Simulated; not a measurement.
A periodic model of amorphous Si24O48C:

```
CELL_PARAMETERS angstrom
     10.60955     0.03099     0.00491
      0.03138    10.54194    -0.11475
      0.00646    -0.11582     9.81373
ATOMIC_POSITIONS crystal
  Si 0.65895 0.19601 0.55619
  Si 0.62270 0.80620 0.11101
  Si 0.84746 0.17539 0.77065
  Si 0.26382 0.41235 0.66462
  Si 0.19543 0.90619 0.65212
  Si 0.19015 0.53865 0.10589
  Si 0.14381 0.17036 0.80618
  Si 0.74865 0.57580 0.20438
  Si 0.75295 0.99505 0.96709
  Si 0.00007 0.68454 0.28278
  Si 0.33806 0.08143 0.20355
  Si 0.13921 0.24737 0.05480
  Si 0.73272 0.41781 0.92831
  Si 0.94459 0.56530 0.57042
  Si 0.49842 0.79170 0.84500
  Si 0.10480 0.95343 0.35395
  Si 0.23766 0.66782 0.82098
  Si 0.61771 0.46777 0.45207
  Si 0.90470 0.11707 0.19308
  Si 0.33556 0.53762 0.39397
  Si 0.71079 0.62439 0.70701
  Si 0.47042 0.05002 0.94137
  Si 0.62358 0.06152 0.29648
  Si 0.49636 0.29415 0.80386
  O  0.62341 0.91497 0.23383
  O  0.58507 0.37575 0.90932
  O  0.28973 0.53413 0.23501
  O  0.10345 0.93472 0.52082
  O  0.80286 0.20474 0.61521
  O  0.99038 0.05048 0.31169
  O  0.20014 0.53861 0.73645
  O  0.63527 0.06783 0.46377
  O  0.85578 0.68510 0.22741
  O  0.99625 0.15123 0.77018
  O  0.38519 0.69979 0.79389
  O  0.16859 0.39910 0.03471
  O  0.76615 0.46430 0.08512
  O  0.48407 0.50667 0.38613
  O  0.62825 0.66389 0.16952
  O  0.47825 0.11895 0.26720
  O  0.37077 0.00701 0.05906
  O  0.63065 0.53197 0.60324
  O  0.83555 0.67245 0.62488
  O  0.75652 0.13938 0.24997
  O  0.73379 0.84487 0.00037
  O  0.81614 0.29336 0.87917
  O  0.78340 0.03962 0.81304
  O  0.33345 0.87030 0.57742
  O  0.49023 0.78360 0.45492
  O  0.25078 0.20310 0.16179
  O  0.18823 0.28448 0.70337
  O  0.26908 0.43689 0.49862
  O  0.41909 0.18908 0.89188
  O  0.62566 0.31491 0.46069
  O  0.73170 0.50777 0.35057
  O  0.49982 0.78852 0.01191
  O  0.22040 0.63996 0.98433
  O  0.20930 0.03444 0.74926
  O  0.57063 0.20561 0.69200
  O  0.87766 0.03114 0.05635
  O  0.30227 0.68134 0.46743
  O  0.24679 0.99771 0.30394
  O  0.07215 0.81965 0.27441
  O  0.40543 0.39426 0.72740
  O  0.62317 0.74112 0.76328
  O  0.61541 0.06633 0.00291
  O  0.47481 0.94341 0.81716
  O  0.15772 0.78769 0.75347
  O  0.05964 0.58158 0.17638
  O  0.99922 0.22930 0.13314
  O  0.00779 0.63702 0.43892
  O  0.75982 0.53951 0.83403
  C  0.38351 0.77852 0.49617
```

Methods: PBE, scalar-relativistic without spin-orbit coupling; r2SCAN, scalar-relativistic without spin-orbit coupling; HSE06, scalar-relativistic without spin-orbit coupling. Neutral PBE cell, which sets geometry, pressure and energy: sampling: a 2×2×2 Γ-centred mesh; Fermi-Dirac width 0.01 eV; collinear spin, started from moments on atoms. Exact exchange is cut at the faces of this 10 Å cell, which leaves hybrid gaps a finite-size error.

It comes from a melt-quench run on a machine-learned potential (CHGNet), relaxed afterwards by DFT. O atoms were pushed apart during the dynamics, to hinder bonds among them. The hot cell started wider than the set density and was brought back towards it in steps. It is the lowest in DFT energy of 2 quenches. It is a model cell: composition and starting density were chosen by hand, and all elements were melted together. No dispersion term was used. Cooling ran many orders faster than in experiment, which tends to leave more defects and strain. Values belong to this one cell and scatter from quench to quench. The volume was held where the preparation left it and the shape relaxed. Cycles of charging lowered its energy after that relaxation.

Question: Give the pressure, the energy against reference phases and the spacing of the highest filled and lowest empty levels.

Answer: 
- Pressure on a 2×2×2 Γ-centred mesh = -1.49 GPa
- Largest force and stress component on that mesh (the relaxation ran on the zone centre alone) = 0.03 eV/Å and 2.7 GPa
- Energy relative to alpha cristobalite + graphite (lowest mix at this level among the phases computed, not always the ambient ones) = 0.186 eV/atom
- Gap between localised states on a 2×2×2 Γ-centred mesh (PBE) = 3.66 eV
- Gap between localised states at the zone centre (PBE) = 3.73 eV
- Gap between localised states at the zone centre (r2SCAN) = 4.03 eV
- Gap between localised states at the zone centre (HSE06) = 4.95 eV
- Distance between the nearest levels spread over more than a fifth of the atoms or a third of the atoms of their main element (six at least) (PBE, zone centre) = 5.08 eV
- Net moment = 0.00 μB

Question: At PBE and the zone centre, how localised are the states just below and above the Fermi level (participation number: the atoms over which a state spreads)?

Answer: The highest filled state is spread over 2.4 atoms' worth, largest on Si14, with weights by element (charge in smoothed Voronoi cells) Si 0.64, O 0.36, C 0.00. The lowest empty state is spread over 2.8 atoms' worth, largest on Si14, with weights by element (charge in smoothed Voronoi cells) Si 0.64, O 0.36, C 0.00.

At PBE the levels at both edges of the gap are localised (band-tail or defect states), and the nearest spread-out levels lie 5.1 eV apart at the zone centre.

Bonds are counted up to Si-Si 2.60 Å, Si-O 1.90 Å, Si-C 2.19 Å, O-O 1.58 Å, O-C 1.70 Å, C-C 1.78 Å. Two cations that share two anions don't count as bonded, nor two that share one unless they lie closer than Si-Si 2.38 Å, Si-C 2.00 Å, C-C 1.63 Å.

Added carriers, by the program with PBE, scalar-relativistic without spin-orbit coupling on the zone centre alone. Charged cells keep the cell fixed and stand in a uniform background, with no image correction, at a width of 0.01 eV; where the count is odd the moment is locked at 1 μB, unless the neutral cell bore moments. Each starts from the undistorted neutral geometry alone. PBE's self-interaction favours spread-out carriers, so it can miss traps that a hybrid finds.

Question: What happens at PBE when the cell takes an extra electron and the atoms relax?

Answer: Relaxation lowers the charged cell by 0.34 eV. The largest moves are O70 0.44 Å, O51 0.37 Å, Si12 0.24 Å, O50 0.23 Å. The level that holds the added charge spreads over 5.3 atoms' worth, most on Si12 (weight 0.29): a localised (trapped) carrier, which neighbours of that atom can share. Bonds broken: Si7-Si12. Made neutral again at that geometry, the cell lies +1.26 eV from the neutral start.

Question: What happens at PBE when the cell takes a hole and the atoms relax?

Answer: Relaxation lowers the charged cell by 0.96 eV. The largest moves are Si14 1.31 Å, O43 0.73 Å, O42 0.60 Å, O68 0.58 Å. The level that was emptied spreads over 3.6 atoms' worth, most on Si14 (weight 0.50): a localised (trapped) carrier, which neighbours of that atom can share. No bond crosses its cut-off with a change of over 0.15 Å. Made neutral again at that geometry, the cell lies +1.84 eV from the neutral start.

Ahead of the cycles of charging, a PBE run started with 1 μB on atoms that lack a bond or may hold spare charge kept moments and lay lower, so the cell was relaxed again with them.
